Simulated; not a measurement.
Start of a relaxation of Sc-slab on MoS2 (a run towards one local minimum of the spacing) (MoS2 trigonal-prismatic (1H); with S of the lower layer towards Sc of the upper; layers strained to one cell):

```
CELL_PARAMETERS angstrom
      3.15398     0.00000     0.00000
     -1.57699     2.73143     0.00000
      0.00000     0.00000    31.67000
ATOMIC_POSITIONS crystal
  S  0.66667 0.33333 0.28418
  Mo 0.33333 0.66667 0.33344
  S  0.66667 0.33333 0.38270
  Sc 0.66667 0.33333 0.47427
  Sc 0.00000 0.00000 0.55478
  Sc 0.66667 0.33333 0.63530
  Sc 0.00000 0.00000 0.71582
```

The numbers are results of PBE (plane waves to 420 eV, PAW), not measurements. Scalar-relativistic, without spin–orbit coupling; the runs are not spin-polarised. Its k-point mesh 15×15×1, Fermi–Dirac width 0.05 eV. A dipole correction is on.

No dispersion term is used. Held fixed: the whole cell; x and y of atoms 6, 7 are held; free forces relaxed under 0.012 eV/Å.

Problem. What does it relax into, and how much energy is released?

Solution. The energy falls by 0.106 eV, and the end has space group P3m1, which the start had and the run cannot lower; the largest move of an atom within the cell is 0.174 Å (Sc4).

```
CELL_PARAMETERS angstrom
      3.15398     0.00000     0.00000
     -1.57699     2.73143     0.00000
      0.00000     0.00000    31.67000
ATOMIC_POSITIONS crystal
  S  0.66667 0.33333 0.28429
  Mo 0.33333 0.66667 0.33389
  S  0.66667 0.33333 0.38489
  Sc 0.66667 0.33333 0.46876
  Sc 0.00000 0.00000 0.55182
  Sc 0.66667 0.33333 0.63685
  Sc 0.00000 0.00000 0.71998
```
